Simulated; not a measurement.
Consider YOF (space group P4/nmm, No. 129; a cell from a computed database, its experimental status unchecked).

```cif
data_F2O2Y2
_chemical_formula_sum 'Y2 O2 F2'
_space_group_name_H-M_alt 'P4/nmm :1'
_space_group_IT_number 129
_space_group_name_Hall 'P 4ab 2ab -1ab'
_cell_length_a 3.81086
_cell_length_b 3.81086
_cell_length_c 5.42129
_cell_angle_alpha 90.000
_cell_angle_beta 90.000
_cell_angle_gamma 90.000
loop_
_space_group_symop_operation_xyz
  'x, y, z'
  '-y+1/2, x+1/2, z'
  '-x, -y, z'
  'y+1/2, -x+1/2, z'
  'x+1/2, -y+1/2, -z'
  '-y, -x, -z'
  '-x+1/2, y+1/2, -z'
  'y, x, -z'
  '-x+1/2, -y+1/2, -z'
  'y, -x, -z'
  'x+1/2, y+1/2, -z'
  '-y, x, -z'
  '-x, y, z'
  'y+1/2, x+1/2, z'
  'x, -y, z'
  '-y+1/2, -x+1/2, z'
loop_
_atom_site_label
_atom_site_type_symbol
_atom_site_symmetry_multiplicity
_atom_site_Wyckoff_symbol
_atom_site_fract_x
_atom_site_fract_y
_atom_site_fract_z
_atom_site_occupancy
Y1 Y 2 c 0.00000 0.50000 0.28862 1
O1 O 2 b 0.50000 0.50000 0.50000 1
F1 F 2 a 0.00000 0.00000 0.00000 1
```

Levels (PAW): PBEsol (420 eV, no spin-orbit coupling); HSE06 (420 eV, no spin-orbit coupling).

Its gap is 5.03 eV with PBEsol and 6.75 eV with HSE06.

Now apply this change: every O is replaced by S; the structure is relaxed again.

With PBEsol the gap becomes 1.94 eV.

If the HSE06 correction stayed the same, what would the HSE06 gap be, and what does the HSE06 run give?

A rigid correction of +1.72 eV gives 3.66 eV. The HSE06 run gives 2.96 eV, so the correction itself changes by -0.70 eV.

Single points use the geometry relaxed with PBEsol. HSE06 gaps are upper bounds (no full band path). Whether these cells are dynamically stable was not tested. For YSF in this form, whether it has been made was not checked.
